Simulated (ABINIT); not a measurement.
## ABINIT run on SiC (P6_3mc, 4 atoms in the cell): self-consistent single point

Method of the run: PBE, norm-conserving pseudopotentials (PseudoDojo nc-sr-05 PBE standard) (plane waves; ABINIT).

The input file:

```
# SiC, PseudoDojo nc-sr-05 PBE standard
pp_dirpath "./"
pseudos "Si.upf, C.upf"
acell 3*1.0 Angstrom
rprim
         3.0735101508   -0.0000000350    0.0000000000
        -1.5367550451    2.6617378869    0.0000000000
         0.0000000000    0.0000000000    5.0452500000
natom 4
ntypat 2
znucl 14 6
typat 1 1 2 2
xcart
         0.0000000202    1.7744919129    2.5206069000
         1.5367550855    0.8872459390    5.0432319000
         0.0000000202    1.7744919129    4.4166118500
         1.5367550855    0.8872459390    1.8939868500
      Angstrom
ecut 41
occopt 3
tsmear 0.02 eV
nband 13
kptopt 1
ngkpt 6 6 4
nshiftk 1
shiftk 0 0 0
nstep 50
toldfe 1.0e-09
prtwf 0
prtden 0
enunit 1
```

Output, abridged:

```
 Symmetries : space group P6_3 m c (#186); Bravais hP (primitive hexag.)

 -outvars: echo values of preprocessed input variables --------
            acell      1.8897261329E+00  1.8897261329E+00  1.8897261329E+00 Bohr
             ecut      4.10000000E+01 Hartree
           enunit           1
              ixc     -101130
         kptrlatt        6    0    0      0    6    0      0    0    4
          kptrlen      3.48485547E+01
            natom           4
            nband          13
            ngfft          36      36      60
             nkpt          21
            nstep          50
             nsym          12
           ntypat           2
           occopt           3
            rprim      3.0735101508E+00 -3.5000000000E-08  0.0000000000E+00
                      -1.5367550451E+00  2.6617378869E+00  0.0000000000E+00
                       0.0000000000E+00  0.0000000000E+00  5.0452500000E+00
          spgroup         186
           toldfe      1.00000000E-09 Hartree
           tsmear      7.34986508E-04 Hartree
            typat      1  1  2  2
             xred      3.3333333333E-01  6.6666666667E-01  4.9960000000E-01
                       6.6666666667E-01  3.3333333333E-01  9.9960000000E-01
                       3.3333333333E-01  6.6666666667E-01  8.7540000000E-01
                       6.6666666667E-01  3.3333333333E-01  3.7540000000E-01
            znucl       14.00000    6.00000

== DATASET  1 ==================================================================

 Real(R)+Recip(G) space primitive vectors, cartesian coordinates (Bohr,Bohr^-1):
 R(1)=  5.8080925 -0.0000001  0.0000000  G(1)=  0.1721736  0.0994045  0.0000000
 R(2)= -2.9040462  5.0299556  0.0000000  G(2)=  0.0000000  0.1988089  0.0000000
 R(3)=  0.0000000  0.0000000  9.5341408  G(3)=  0.0000000  0.0000000  0.1048862
 Unit cell volume ucvol=  2.7853465E+02 bohr^3
 Angles (23,13,12)=  9.00000000E+01  9.00000000E+01  1.20000000E+02 degrees

 getcut: wavevector=  0.0000  0.0000  0.0000  ngfft=  36  36  60
         ecut(hartree)=     41.000   => boxcut(ratio)=   2.15036

12 -101130 2 -1 1510                          pspcod,pspxc,lmax,lloc,mmax
     nproj     2     2     2

12 -101130 1 -1 1248                          pspcod,pspxc,lmax,lloc,mmax
     nproj     2     2     0

   4.37013888E+02                                ecore*ucvol(ha*bohr**3)

_setup2: Arith. and geom. avg. npw (full set) are    3493.257    3493.241

--- !BeginCycle
solver: {iscf: 7, nstep: 50, nline: 4, wfoptalg: 0, }
tolerances: {toldfe: 1.00E-09, }
...

     iter   Etot(hartree)      deltaE(h)  residm     vres2
 ETOT  1  -20.341617189703    -2.034E+01 3.410E-02 8.351E+02
 ETOT  2  -20.462788986385    -1.212E-01 1.394E-02 3.500E+02
 ETOT  3  -20.538881145676    -7.609E-02 2.556E-02 2.679E-01
 ETOT  4  -20.538992027453    -1.109E-04 9.331E-04 1.614E-02
 ETOT  5  -20.538994106637    -2.079E-06 8.456E-04 4.005E-04
 ETOT  6  -20.538994129765    -2.313E-08 1.349E-04 4.015E-06
 ETOT  7  -20.538994130374    -6.093E-10 7.128E-05 1.072E-07
 ETOT  8  -20.538994130387    -1.340E-11 8.293E-05 3.762E-09

 At SCF step    8, etot is converged :
  for the second time, diff in etot=  1.340E-11 < toldfe=  1.000E-09

 Cartesian components of stress tensor (hartree/bohr^3)
  sigma(1 1)= -1.36341553E-04  sigma(3 2)=  0.00000000E+00
  sigma(2 2)= -1.36341553E-04  sigma(3 1)=  0.00000000E+00
  sigma(3 3)= -1.23831993E-04  sigma(2 1)=  2.24879071E-14

 ----iterations are completed or convergence reached----

 reduced coordinates (array xred) for    4 atoms
       0.333333333333      0.666666666667      0.499600000000
       0.666666666667      0.333333333333      0.999600000000
       0.333333333333      0.666666666667      0.875400000000
       0.666666666667      0.333333333333      0.375400000000
 cartesian forces (eV/Angstrom) at end:
    1      0.00000000000000    -0.00000000000000    -0.00283524857946
    2      0.00000000000000     0.00000000000000    -0.00283524857946
    3      0.00000000000000     0.00000000000000     0.00283524857946
    4     -0.00000000000000     0.00000000000000     0.00283524857946
 frms,max,avg= 1.6369315E-03 2.8352486E-03   0.000E+00  0.000E+00  3.239E-07 e/A
 length scales=  1.889726132886  1.889726132886  1.889726132886 bohr
              =  1.000000000000  1.000000000000  1.000000000000 angstroms
 Fermi (or HOMO) energy (eV) =   7.80517   Average Vxc (eV)= -11.29408
 Eigenvalues (   eV  ) for nkpt=  21  k points:
 kpt#   1, nband= 13, wtk=  0.00694, kpt=  0.0000  0.0000  0.0000 (reduced coord)
  -8.58217   -5.00891   -1.70893    5.69273    5.69273    6.89796    7.01121    7.01121
  11.83247   13.23180   13.69387   13.69387   14.77392
 prteigrs : prtvol=0 or 1, do not print more k-points.

--- !EnergyTerms
comment             : Components of total free energy in Hartree
kinetic             :  1.18038008358303E+01
hartree             :  2.36745770422649E+00
xc                  : -7.56523242671897E+00
Ewald energy        : -2.09194027118606E+01
psp_core            :  1.56897493316926E+00
local_psp           : -8.31040880994220E+00
non_local_psp       :  5.15816344908338E-01
internal            : -2.05389941303873E+01
'-kT*entropy'       :  5.01757169413105E-16
total_energy        : -2.05389941303873E+01
total_energy_eV     : -5.58894453380257E+02
band_energy         :  5.67000151603870E-01
...

-Cartesian components of stress tensor (GPa)         [Pressure=  3.8886E+00 GPa]
- sigma(1 1)= -4.01130631E+00  sigma(3 2)=  0.00000000E+00
- sigma(2 2)= -4.01130631E+00  sigma(3 1)=  0.00000000E+00
- sigma(3 3)= -3.64326241E+00  sigma(2 1)=  6.61616958E-10

 Calculation completed.
```

The run converged in 8 iterations.

The starting cell comes from a database of computed structures (which also holds hypothetical and non-ambient phases and stackings), without a prior relaxation at this level. With a pressure of about 4 GPa the cell is away from its equilibrium volume at this level.
